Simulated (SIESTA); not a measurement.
A self-consistent single point of SrHI (P4mm, 6 atoms in the cell) with SIESTA.

Computed with SIESTA with GGA PBEsol, numerical atomic orbitals TZP, PseudoDojo PBEsol standard norm-conserving potentials (rewritten from UPF to PSML).

The change in words: lattice scaled by 0.98; kgrid.MonkhorstPack: 6 6 3 → 7 7 3. Reference geometry:
```yaml
crystal:
  lattice:
    - [4.30244, 0.00000, 0.00000]
    - [0.00000, 4.30244, 0.00000]
    - [0.00000, 0.00000, 9.12510]
  atoms:
    - { symbol: Sr, position: [0.00000, 0.50000, 0.15016] }
    - { symbol: Sr, position: [0.50000, 0.00000, 0.85532] }
    - { symbol: H, position: [0.50000, 0.50000, 0.00000] }
    - { symbol: H, position: [0.00000, 0.00000, 0.00000] }
    - { symbol: I, position: [0.00000, 0.50000, 0.68477] }
    - { symbol: I, position: [0.50000, 0.00000, 0.31523] }
```

Reference input (self-consistent single point, DFT, GGA PBEsol, numerical atomic orbitals TZP, PseudoDojo PBEsol standard norm-conserving potentials (rewritten from UPF to PSML)): XC.functional = GGA; XC.authors = PBEsol; potentials = PseudoDojo PBEsol standard; PAO.BasisSize = TZP; PAO.EnergyShift = 0.01 Ry; MeshCutoff = 400 Ry; kgrid.MonkhorstPack = 6 6 3; OccupationFunction = FD; ElectronicTemperature = 10 K; MaxSCFIterations = 150; SCF.Mixer.Method = Pulay; SCF.Mixer.Weight = 0.1. This run's input differs from it in these lines:

```diff
@@ -11,3 +11,3 @@
 %endblock ChemicalSpeciesLabel
-LatticeConstant              4.302439 Ang
+LatticeConstant              4.216390 Ang
 %block LatticeVectors
@@ -15,3 +15,3 @@
      0.000000000    1.000000000    0.000000000
-     0.000000000    0.000000000    2.120913975
+     0.000000000    0.000000000    2.120914100
 %endblock LatticeVectors
@@ -33,4 +33,4 @@
 %block kgrid.MonkhorstPack
-    6   0   0  0.0
-    0   6   0  0.0
+    7   0   0  0.0
+    0   7   0  0.0
     0   0   3  0.0
```

Output (repeated stretches shortened):

```
        iscf     Eharris(eV)        E_KS(eV)     FreeEng(eV)     dDmax    Ef(eV) dHmax(eV)
   scf:    1    -2592.491040    -2597.374887    -2597.374887  1.553805 -3.346036  5.720037
   scf:    2    -2598.101250    -2597.749993    -2597.749993  0.075192 -3.514350  4.568952
   scf:    3    -2598.836770    -2598.407439    -2598.407439  0.297449 -4.212814  1.218851
   scf:    4    -2598.545542    -2598.491014    -2598.491014  0.164861 -4.723097  0.278441
   scf:    5    -2598.493588    -2598.492483    -2598.492483  0.005747 -4.741359  0.215346
   [... 5 lines left out ...]
   scf:   11    -2598.493982    -2598.493981    -2598.493981  0.000187 -4.855339  0.000604
   scf:   12    -2598.493982    -2598.493981    -2598.493981  0.000054 -4.855428  0.000394
   scf:   13    -2598.493982    -2598.493982    -2598.493982  0.000107 -4.855547  0.000070
   scf:   14    -2598.493982    -2598.493982    -2598.493982  0.000003 -4.855555  0.000056
SCF Convergence by DM+H criterion
max |DM_out - DM_in|         :     0.0000029618
max |H_out - H_in|      (eV) :     0.0000560593
SCF cycle converged after 14 iterations

Using DM_out to compute the final energy and forces

siesta: E_KS(eV) =            -2598.4940

siesta: E_KS - E_eggbox =     -2598.4940

siesta: Atomic forces (eV/Ang):
     1   -0.000000    0.000000   -0.184366
     2   -0.000000    0.000000   -0.055535
     3    0.000000   -0.000000    0.083238
     4   -0.000000   -0.000000    0.083238
     5    0.000000    0.000000   -0.409023
     6   -0.000000    0.000000    0.481753
   Tot   -0.000000    0.000000   -0.000695
   Max    0.481753
   Res    0.158170    sqrt( Sum f_i^2 / 3N )
   Max    0.481753    constrained

   [... lines left out ...]
siesta: FreeEng =     -2598.493982
siesta: Cell volume =        158.981065 Ang**3
siesta:          17.93244233         24.03595190  kBar
   [... lines left out ...]
             -0.047   0.108  -0.057   0.108   0.007   0.012   0.008   0.012

              0.011

mulliken: Qtot =       36.000

Mulliken Atomic Populations:
Atom #   charge [q] valence [e]  Species
     1     0.646008    9.353992  Sr
     2     0.665685    9.334315  Sr
     3    -0.722990    1.722990  H
     4    -0.722990    1.722990  H
     5     0.068761    6.931239  I
     6     0.065527    6.934473  I
 Total     0.000000
```

The run converged in 14 iterations. Against the reference run the free energy rises by 6.9 meV/atom, the pressure goes from -0.34 to 1.79 GPa, the largest force goes from 0.262 to 0.482 eV/Å and the gap on the mesh goes from 3.535 to 3.814 eV.

The starting cell comes from a database of computed structures (which also holds hypothetical and non-ambient phases and stackings), without a prior relaxation at this level. Its lattice was rescaled by up to half a per cent. One atom was moved a little off its site on purpose. For this run, on top of that: lattice scaled by 0.98. Spin-orbit coupling is off. Values carry the incompleteness of an atom-centred basis. The basis of the alkali or alkaline-earth atoms may lack their empty d shell, which can raise the gap. Another mesh or the band path of this cell gives a smaller gap, so this value is not converged in the mesh. The 6 6 3 mesh samples in-plane zone-boundary points that the 7 7 3 mesh skips, so the rise of the gap can't be put down to the compression alone.
